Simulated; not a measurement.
We look at the energy of the reaction as written. Reaction: 5 cell B + 44 C (graphite) → cell A. Negative: the products are lower in energy.

Cell A: a stack of composition Bi20C44 built on C (graphite, P6₃/mmc) (0001), with 44 atoms on that crystal's sites, 64 atoms, oblique cell of 4.93 × 23.51 Å (115.8 Å²), symmetry P1 within 0.02 Å, 6.7 Å thick under 15 Å of vacuum, in-plane vectors held at the crystal's, which may strain the added film; planes from bottom to top: C44 | Bi10 × 2, its two faces unlike (dipole correction applied), in two parts with no bond between them, 3.6 Å apart at the widest; spin state with PBE: run without spin, k-point mesh 7×2×1.
```
CELL_PARAMETERS angstrom
      4.92998     0.00000     0.00000
      1.23250    23.48219     0.00000
      0.00000     0.00000    22.02276
ATOMIC_POSITIONS crystal
  C  0.51801 0.93907 0.35432
  C  0.53321 0.87849 0.35448
  C  0.01809 0.93907 0.35423
  C  0.76040 0.96939 0.35419
  C  0.79085 0.84815 0.35463
  C  0.80602 0.78757 0.35483
  C  0.29075 0.84816 0.35453
  C  0.03323 0.87848 0.35443
  C  0.33634 0.66634 0.35505
  C  0.35145 0.60572 0.35510
  C  0.83644 0.66631 0.35513
  C  0.57878 0.69665 0.35505
  C  0.06367 0.75725 0.35487
  C  0.07883 0.69665 0.35502
  C  0.56362 0.75725 0.35490
  C  0.30594 0.78755 0.35474
  C  0.60913 0.57541 0.35514
  C  0.62419 0.51482 0.35505
  C  0.10913 0.57540 0.35517
  C  0.85154 0.60574 0.35524
  C  0.88188 0.48448 0.35498
  C  0.89689 0.42390 0.35487
  C  0.38177 0.48451 0.35493
  C  0.12426 0.51482 0.35504
  C  0.42709 0.30269 0.35437
  C  0.44216 0.24210 0.35414
  C  0.92721 0.30267 0.35436
  C  0.66950 0.33300 0.35449
  C  0.15444 0.39357 0.35471
  C  0.16955 0.33300 0.35450
  C  0.65449 0.39359 0.35470
  C  0.39682 0.42390 0.35474
  C  0.69982 0.21178 0.35414
  C  0.71487 0.15120 0.35404
  C  0.19972 0.21177 0.35409
  C  0.94221 0.24209 0.35421
  C  0.24515 0.02997 0.35402
  C  0.26035 0.96938 0.35417
  C  0.74526 0.02997 0.35411
  C  0.48761 0.06030 0.35402
  C  0.97257 0.12087 0.35399
  C  0.98764 0.06029 0.35401
  C  0.47247 0.12088 0.35407
  C  0.21487 0.15119 0.35406
  Bi 0.40854 0.42977 0.52068
  Bi 0.83011 0.32232 0.52104
  Bi 0.90802 0.32913 0.65595
  Bi 0.32727 0.42141 0.65529
  Bi 0.41095 0.22993 0.51965
  Bi 0.83138 0.12229 0.52131
  Bi 0.91130 0.12968 0.65606
  Bi 0.33118 0.22189 0.65434
  Bi 0.41093 0.03015 0.51991
  Bi 0.82853 0.92194 0.52082
  Bi 0.91041 0.92972 0.65542
  Bi 0.33085 0.02182 0.65455
  Bi 0.40757 0.82996 0.52117
  Bi 0.82533 0.72175 0.52011
  Bi 0.90723 0.72932 0.65474
  Bi 0.32752 0.82144 0.65578
  Bi 0.40535 0.62961 0.52152
  Bi 0.82746 0.52219 0.52025
  Bi 0.90623 0.52903 0.65511
  Bi 0.32562 0.62128 0.65615
```

Cell B: a slab of Bi (R-3m) cut along (1 0 -1 -2), 4 atoms, rectangular cell of 4.53 × 4.68 Å (21.2 Å²), symmetry Pmn2₁ within 0.02 Å, 3.6 Å thick under 16 Å of vacuum, in-plane vectors held at the crystal's; planes from bottom to top: Bi × 4; all atoms within 0.5 Å of the crystal's sites, in a cell too small to show a reconstruction; spin state with PBE: run without spin, k-point mesh 10×10×1.
```
CELL_PARAMETERS angstrom
      4.53207     0.00000     0.00000
      0.00000     4.68342     0.00000
      0.00000     0.00000    19.36846
ATOMIC_POSITIONS crystal
  Bi 0.00000 0.00201 0.43742
  Bi 0.50000 0.44319 0.40716
  Bi 0.50000 0.50184 0.56258
  Bi 0.00000 0.94301 0.59284
```

Reference: C (graphite, P6₃/mmc), 88 atoms in the cell, the relaxed perfect crystal repeated, atoms not moved again, k-point mesh 7×2×5 on the run's own vectors.

Plane-wave PAW calculations with the program, its default PAW set, cutoff 420 eV, 500 eV for r2SCAN. The structures are at rest with PBE+D3(BJ), within the held lattices; other levels are single points on them. Neutral cells; Fermi-Dirac smearing of at most 0.10 eV in the solids, energies taken to zero width. The lattices are those relaxed with PBE+D3(BJ) or held as stated, so at other levels the solids can be strained, which adds to the spread. Larger cells are relaxed from a start prepared with the learned potential CHGNet, on a coarser mesh till forces fall under 0.03 eV/Å, which some starts already meet. A dispersion term (D3(BJ), or D4 for r2SCAN) was computed beside these levels and is taken off wherever the name lacks it. No zero-point or thermal terms. Cells are local rest points, mostly with their start's symmetry. The runs are scalar-relativistic, without spin-orbit coupling. No correction for cell size. The cells' k-point meshes differ in density, so the last digit is unsettled.

Task: What is the computed value (PBE+D3(BJ))?

Result: 0.89 eV, for 5 cell B + 44 C (graphite) → cell A.

Task: List the value at the remaining levels and say how far they part.

Result: 
```csv
Level,value (eV),less PBE+D3(BJ)
PBE,-0.11,-1.00
r2SCAN,0.17,-0.72
r2SCAN+D4,0.80,-0.09
```

The levels shown span 1.00 eV, from PBE (-0.11) to PBE+D3(BJ) (0.89). They disagree on the sign.
